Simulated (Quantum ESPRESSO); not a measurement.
**Parameter sweep on MgSi (Cm, 12 atoms in the cell)**

```
MgSi
1.0
    5.63085    -1.94351     0.00000
    5.63085     1.94351     0.00000
   -0.35677     0.00000     9.84310
Mg Si
6 6
Direct
  0.55393   0.55393   0.16536
  0.42447   0.42447   0.83275
  0.10025   0.10025   0.66889
  0.88343   0.88343   0.33988
  0.71884   0.71884   0.87781
  0.26410   0.26410   0.11511
  0.16149   0.16149   0.34605
  0.82781   0.82781   0.63437
  0.90230   0.90230   0.05488
  0.07679   0.07679   0.94174
  0.43518   0.43518   0.54207
  0.65064   0.65064   0.48118
```

Base run A: PBEsol, GBRV 1.5 ultrasoft (PBESOL) pseudopotentials run with Quantum ESPRESSO 7.5, self-consistent single point.

Its settings: ecutwfc = 40 Ry; ecutrho = 200 Ry; occupations = smearing; smearing = gauss; degauss = 0.0099958 Ry; potentials = {Mg: mg_pbesol_v1.4.uspp.F.UPF, Si: si_pbesol_v1.uspp.F.UPF}; K_POINTS = automatic 5 5 2 0 0 0; conv_thr = 1e-10 Ry.

The starting cell comes from a database of computed structures (which also holds hypothetical and non-ambient phases and stackings), without a prior relaxation at this level. Its lattice was rescaled by a random factor within 2.5 % of one.

ΔF is the free energy per atom less that of run A. 

Run A gave: pressure (GPa) 2.61; largest force (eV/Å) 0.127.

Runs:
- B: degauss: 0.0099958 Ry → 0.0147 Ry
- C: degauss: 0.0099958 Ry → 0.02205 Ry
- D: smearing: gauss → fd; degauss: 0.0099958 Ry → 0.0073499 Ry
- E: smearing: gauss → fd; degauss: 0.0099958 Ry → 0.02205 Ry
- F: smearing: gauss → mp; degauss: 0.0099958 Ry → 0.0073499 Ry
- G: smearing: gauss → mp; degauss: 0.0099958 Ry → 0.0147 Ry
- H: smearing: gauss → cold; degauss: 0.0099958 Ry → 0.0073499 Ry
- I: smearing: gauss → cold; degauss: 0.0099958 Ry → 0.02205 Ry
- J: occupations: smearing → tetrahedra_opt; smearing: gauss → default; degauss: 0.0099958 Ry → default

### Question
What does run F change against A?

### Answer
The free energy rises by 1.2 meV/atom, the pressure stays at 2.61 GPa and the largest force goes from 0.127 to 0.134 eV/Å.

### Question
What does run E change against A?

### Answer
The free energy goes down by 47.1 meV/atom, the pressure goes from 2.61 to 2.85 GPa and the largest force goes from 0.127 to 0.165 eV/Å.

### Question
What does run D change against A?

### Answer
The free energy goes down by 3.7 meV/atom, the pressure moves little (2.61 to 2.62 GPa) and the largest force goes from 0.127 to 0.110 eV/Å.

```tsv
run	ΔF (meV/atom)	pressure (GPa)	largest force (eV/Å)
A	0.00	2.61	0.127
B	-1.66	2.62	0.117
C	-5.6	2.62	0.110
D	-3.7	2.62	0.110
E	-47.1	2.85	0.165
F	1.20	2.61	0.134
G	1.54	2.61	0.134
H	1.37	2.61	0.134
I	1.71	2.61	0.113
J	6.6	2.61	0.122
```

All runs share the coarse 5 × 5 × 2 k-mesh. Most of J's energy shift comes from that mesh, since tetrahedra and smearing taken to zero width should agree on a dense one.
